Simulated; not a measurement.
# The (115) surface of silicon, 2 pairs of surface atoms bonded, one Cl, on a paired Si at depth 1.1 Å (bottom of the slab: built like the top, H on every dangling bond, free)

Level of theory: PBE (plane waves to 420 eV, PAW).

Model: 55-atom slab, 14.7 Å thick at the start with caps and adatoms, 4x3x1 mesh, Fermi-Dirac 0.025 eV, dipole correction, 8 atoms held, the rest relaxed; no symmetry held; spin-polarised, ending with about 1.0 μB a cell; orders that need a larger cell were not tried, no spin-orbit, no U. In PBE it is, or lies within 0.01 eV a 1x1 cell of, the lowest of the 3 structures of its composition computed so far; subsurface sites and larger cells were not tried.

The gap of the slab on its k-mesh is 0.47 eV and the highest filled level below the top vacuum level is 5.22 eV. The energy released by relaxation is 2.76 eV and the magnetic moment of the cell comes out as 1.00 μB. The cost comes out as about 100 core-minutes (a rough figure).
